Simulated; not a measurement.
**(Cu,Ag)2ZnSnSe4: AgCu3Sn2Zn2Se8**

A 16-atom cell of (Cu,Ag)2ZnSnSe4 started in the kesterite structure, site fractions Cu 0.750, Ag 0.250, short-range order -0.33 in the first shell of the mixed sites (0 is random, a negative value favours unlike neighbours), space group P-4 at the end, an ordered arrangement that its symmetry holds.

The mixing enthalpy is taken against the end members in the kesterite type (which need not be the stable form of Cu2SnZnSe4 and Ag2SnZnSe4), relaxed in the same cell and mesh.

Method: PBE (plane waves to 420 eV, PAW). No spin–orbit coupling. Its k-point mesh 4×4×2, Fermi–Dirac width 0.01 eV.

```
Quantity                                                                                                Value
----------------------------------------------------------  -------------------------------------------------
volume per atom                                                                                      24.73 Å³
Cu–Se bonds                                                      2.445 Å on average, from 2.438 to 2.458 (12)
Se–Zn bonds                                                       2.501 Å on average, from 2.494 to 2.507 (8)
Se–Sn bonds                                                       2.620 Å on average, from 2.618 to 2.623 (8)
Ag–Se bonds                                                       2.628 Å on average, from 2.628 to 2.628 (4)
mixing enthalpy per site of the mixed sublattice                                                       21 meV
departure of the mean lattice parameter from Vegard's line  under 0.15 %, inside the noise of the relaxations
PBE gap over the mesh and listed points off it                                            closed or nearly so
```

```
CELL_PARAMETERS angstrom
      5.84213     0.00000     0.00000
      0.00000     5.84213     0.00000
      0.00000     0.00000    11.59430
ATOMIC_POSITIONS crystal
  Cu 0.00000 0.00000 0.00000
  Ag 0.50000 0.50000 0.50000
  Cu 0.00000 0.50000 0.24320
  Cu 0.50000 0.00000 0.75680
  Zn 0.50000 0.00000 0.24566
  Zn 0.00000 0.50000 0.75434
  Sn 0.00000 0.00000 0.50000
  Sn 0.50000 0.50000 0.00000
  Se 0.23393 0.75840 0.12746
  Se 0.74555 0.24403 0.63940
  Se 0.24403 0.25445 0.36060
  Se 0.75840 0.76607 0.87254
  Se 0.25445 0.75597 0.63940
  Se 0.76607 0.24160 0.12746
  Se 0.24160 0.23393 0.87254
  Se 0.75597 0.74555 0.36060
```
